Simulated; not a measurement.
## Several settings converged on a (100) slab of PbI2 (cut from a parent of space group no. 186; 12 atoms in the cell)

```
CELL_PARAMETERS angstrom
      4.64093     0.00000     0.00000
      0.00000    14.62399     0.00000
      0.00000     0.00000    20.69861
ATOMIC_POSITIONS crystal
  Pb 0.25000 0.50010 0.33819
  Pb 0.25000 0.00010 0.46764
  I  0.25000 0.87135 0.33819
  I  0.25000 0.37135 0.46764
  I  0.75000 0.12855 0.40291
  I  0.75000 0.62855 0.40291
  Pb 0.75000 0.50010 0.53236
  Pb 0.75000 0.00010 0.66181
  I  0.75000 0.87135 0.53236
  I  0.75000 0.37135 0.66181
  I  0.25000 0.12855 0.59709
  I  0.25000 0.62855 0.59709
```

Base method: LDA (PW92), default PAW files made with PBE (plane waves).

Base settings: basis.ecutwfc = 420 eV; kpoints.mp_grid.grid = 3 1 1; hamiltonian.xc = lda; hamiltonian.pseudopotentials = {kind: paw} (the program's default PAW files); scf.occupations.method = fermi_dirac; scf.occupations.width = 0.02 eV.

The count of work is k-points × plane waves × bands × iterations; it is no time. Core times come from one kind of shared machine, to one figure; runs under 30 s give none.

**The vacuum**

The mesh stays at the base's, so the ladder's end is converged at best in this setting alone.

Only quantities that move along the ladder and can be compared are tabulated.

| vacuum between outermost atoms (Å) | free energy less the last step's (meV/atom) | largest difference of a force vector from the last step's (eV/Å) | count of work / last | core time / last (rough) |
|---|---|---|---|---|
| 3.0 | -176.35 | 1.299 | 0.15 | – |
| 4.0 | -82.55 | 0.603 | 0.19 | – |
| 5.0 | -39.80 | 0.257 | 0.25 | – |
| 6.0 | -21.17 | 0.122 | 0.27 | – |
| 7.0 | -12.22 | 0.066 | 0.35 | – |
| 10.0 | -2.94 | 0.015 | 0.42 | 0.4 |
| 14.0 | -0.50 | 0.003 | 0.56 | 0.6 |
| 20.0 | -0.02 | 0.000 | 0.73 | 0.7 |
| 30.0 | 0.00 | 0.000 | 1.0 | 1 |

Smallest vacuum between outermost atoms (Å) that holds the free energy within 2 meV/atom of the last step, with all finer ones: 14.0; the step before is off by 2.9 meV/atom.

Smallest vacuum between outermost atoms (Å) that holds the forces within 0.02 eV/Å of the last step, with all finer ones: 10.0, at 0.42 of the last step's count of work and about 0.4 of the last step's time; the step before is off by 0.066 eV/Å.

**The k-point mesh**

Only quantities that move along the ladder and can be compared are tabulated.

```tsv
kpoints.mp_grid.grid	free energy less the last step's (meV/atom)	largest difference of a force vector from the last step's (eV/Å)	count of work / last	core time / last (rough)
2 1 1	29.70	0.093	0.091	0.04
3 1 1	0.96	0.035	0.080	0.05
4 2 1	0.81	0.025	0.24	0.1
5 2 1	0.32	0.018	0.24	0.2
6 2 1	0.07	0.009	0.32	0.2
7 3 1	0.00	0.006	0.30	0.2
8 3 1	-0.01	0.004	0.40	0.3
10 3 1	-0.01	0.002	0.48	0.3
11 4 1	-0.01	0.001	0.67	0.5
16 5 1	0.00	0.000	1.0	1
```

Coarsest kpoints.mp_grid.grid that holds the forces within 0.02 eV/Å of the last step, with all finer ones: 5 2 1, at 0.24 of the last step's count of work and about 0.2 of the last step's time; the step before is off by 0.025 eV/Å.

Coarsest kpoints.mp_grid.grid that holds the free energy within 0.5 meV/atom of the last step, with all finer ones: 5 2 1, at 0.24 of the last step's count of work and about 0.2 of the last step's time; the step before is off by 0.81 meV/atom.

**The plane-wave cutoff**

The mesh stays at the base's, so the ladder's end is converged at best in this setting alone.

Only quantities that move along the ladder and can be compared are tabulated.

| basis.ecutwfc | free energy less the last step's (meV/atom) | largest difference of a force vector from the last step's (eV/Å) | count of work / last | core time / last (rough) |
|---|---|---|---|---|
| 210 eV | 4908.04 | 0.125 | 0.13 | – |
| 250 eV | 812.40 | 0.024 | 0.17 | – |
| 295 eV | 77.35 | 0.004 | 0.23 | – |
| 355 eV | 2.98 | 0.000 | 0.30 | 0.2 |
| 420 eV | 1.48 | 0.000 | 0.38 | 0.3 |
| 505 eV | 0.32 | 0.000 | 0.47 | 0.4 |
| 630 eV | 0.08 | 0.000 | 0.70 | 0.5 |
| 840 eV | 0.00 | 0.000 | 1.0 | 1 |

Coarsest basis.ecutwfc that holds the free energy within 0.5 meV/atom of the last step, with all finer ones: 505 eV, at about 0.4 of the last step's time; the step before is off by 1.5 meV/atom.

Coarsest basis.ecutwfc that holds the forces within 0.02 eV/Å of the last step, with all finer ones: 295 eV, at 0.23 of the last step's count of work; the step before is off by 0.024 eV/Å.

On the base run: the starting cell comes from a database of computed structures (which also holds hypothetical and non-ambient phases and stackings), without a prior relaxation at this level. The slab is cut from that crystal, and its faces are unrelaxed. Its lattice was rescaled by up to half a per cent. Spin polarisation is off, though cut faces can carry moments. In the base run, forces exceed 1 eV/Å.

Left out of this page: 1 run of the series outside the window shown, repeating another row's setting, or not comparable.

Keys are those of the program.
